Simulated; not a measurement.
A hypothetical phase is included: elements placed on a structure type, which no database files for this compound.

By PBEsol, the system below comes out a metal.

Number of open channels of one spin (non-magnetic state: started ferromagnetic, the Cr moments fell to zero; antiferromagnetic order not tried) at the Fermi level over the two-dimensional zone of Cr2N (P-3m1, anti-CdI2 type, 3 atoms a cell, 9.5 Å³ an atom, -3 GPa at this level), current along the normal of (100), in fractions of the in-plane reciprocal vectors; no spin-orbit coupling.

Method: PBEsol (plane waves, PAW).

```
|4444466822444464424464444228664444|
|4444466644222222464222222446664444|
|4444444666464444666444464666444444|
|4444444698866464444464668896444444|
|4644468688666666666666666886864446|
|4444644886666666666666666688446444|
|4444444666666666666666666666444444|
|4422444666666666666666666666444224|
|4222444666666666666666666666444222|
|0222444666666666666666666666444222|
|0022444466666666666666666664444220|
|0222444666666666666666666666444222|
|4222444666666666666666666666444222|
|4422444666666666666666666666444224|
|4444444666666666666666666666444444|
|4444644886666666666666666688446444|
|4644468688666666666666666886864446|
|4444444698866464444464668896444444|
|4444444666464444666444464666444444|
|4444466644222222464222222446664444|
|4444466822444464424464444228664444|
|4444468640262444444444262046864444|
```
Scale: ten equal steps from 0 (start of '0') to 5 (end of '9'), in the order '0123456789'; x runs from -0.500 to 0.471, y from -0.500 (bottom) to 0.455 (top).

Task: The cell's area is 11.78 Å². Estimate the mean number of channels and the conductance per area of one spin.

Result: Mean 2.44 channels, 1 % of the zone closed; G/A = 3.874 × 10⁻⁵ S × 2.44 / 11.78 Å² = 0.80 × 10¹⁵ S/m².
